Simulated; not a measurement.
Start of a relaxation of a one-dimensional LiBr body, 2 atoms a period:

```yaml
crystal:
  lattice:
    - [11.00000, 0.00000, 0.00000]
    - [0.00000, 11.00000, 0.00000]
    - [0.00000, 0.00000, 4.89600]
  atoms:
    - { symbol: Li, position: [0.50000, 0.50000, 0.00000] }
    - { symbol: Br, position: [0.50000, 0.50000, 0.50000] }
```

All values below come from PBE (plane waves to 420 eV, PAW). Mesh 1×1×62. No spin polarisation. Periodic along z alone, with about 11 Å of vacuum beside it. A hypothetical model. Values not marked SOC lack spin–orbit coupling. Fermi–Dirac width 0.02 eV. The period is free, but symmetry holds the atoms on a straight, evenly spaced line, so bending or pairing is not tested.

**Question.** What does it relax into, and how much energy is released?

**Answer.** The free energy falls by 0.054 eV a period.

```yaml
crystal:
  lattice:
    - [11.00000, 0.00000, 0.00000]
    - [0.00000, 11.00000, 0.00000]
    - [0.00000, 0.00000, 4.64825]
  atoms:
    - { symbol: Li, position: [0.50000, 0.50000, 0.00000] }
    - { symbol: Br, position: [0.50000, 0.50000, 0.50000] }
```
